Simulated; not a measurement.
Take NaCl in the rock salt structure (space group Fm-3m, No. 225; a = 5.6955 Å) as the base. Axes: x, y, z lie along the cube axes.

The values are results of Kohn–Sham DFT with the PBE functional, run with PAW and 420 eV plane waves, without spin-orbit coupling, not measurements.

Strains are applied to the cell and any free atomic positions relax; under biaxial strain the out-of-plane vector relaxes too.

One change was made to it. Results:

The shortest interatomic distance grows by 1.0 pm, from 284.8 pm to 285.8 pm; the valence-band top at Γ (three highest levels, from the VBM) becomes 0.00, -0.05, -0.05 eV (base: 0.00, 0.00, 0.00 eV); the pressure (mean of the normal stresses, compression positive) goes from zero to -0.23 GPa.

Question: Name the change that was made.
A. biaxial strain +2.08 %, plane normal [111], relaxed out of plane
B. biaxial strain −2.08 %, plane normal [111], relaxed out of plane
C. biaxial strain −0.83 %, plane normal [111], relaxed out of plane
D. biaxial strain +0.83 %, plane normal [111], relaxed out of plane

Answer: D, biaxial strain +0.83 %, plane normal [111], relaxed out of plane. For comparison, the valence-band top at Γ in the other runs: biaxial strain +2.08 %, plane normal [111], relaxed out of plane gives 0.00, -0.12, -0.12 eV; biaxial strain −2.08 %, plane normal [111], relaxed out of plane gives 0.00, 0.00, -0.14 eV; biaxial strain −0.83 %, plane normal [111], relaxed out of plane gives 0.00, 0.00, -0.05 eV.

The levels and masses belong to the bands next to the band gap. Stability against distortions was not tested.
